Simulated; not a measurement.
The starting structures come from a database of crystals and need not be the phases stable at ambient conditions.

## Evanescent states of CdGeO$_{3}$ (R-3, not sure to be the ambient phase, 10 atoms a cell, 11.9 Å³ an atom, -8 GPa at this level) along the normal of (101)

All values below come from r2SCAN (plane waves, PAW).

The gap is the functional's own. No spin-orbit coupling.

Energies count from the valence-band top; κ is the least over a 8×6 mesh across the current.

```csv
E (eV),κ (1/Å),where
0.06,0.144,off Γ
0.17,0.168,Γ
0.28,0.176,Γ
0.39,0.181,Γ
0.49,…,Γ
0.60,…,Γ
0.71,…,Γ
0.82,…,Γ
0.94,…,Γ
1.04,…,Γ
1.16,…,Γ
1.26,…,Γ
1.38,…,Γ
1.49,…,Γ
1.59,0.130,Γ
1.71,0.111,Γ
1.81,0.086,Γ
1.93,0.044,Γ
```

Question: Fill in the missing entries.

Answer: 
- 0.49, κ (1/Å): 0.185
- 0.60, κ (1/Å): 0.187
- 0.71, κ (1/Å): 0.187
- 0.82, κ (1/Å): 0.186
- 0.94, κ (1/Å): 0.183
- 1.04, κ (1/Å): 0.179
- 1.16, κ (1/Å): 0.173
- 1.26, κ (1/Å): 0.166
- 1.38, κ (1/Å): 0.156
- 1.49, κ (1/Å): 0.145
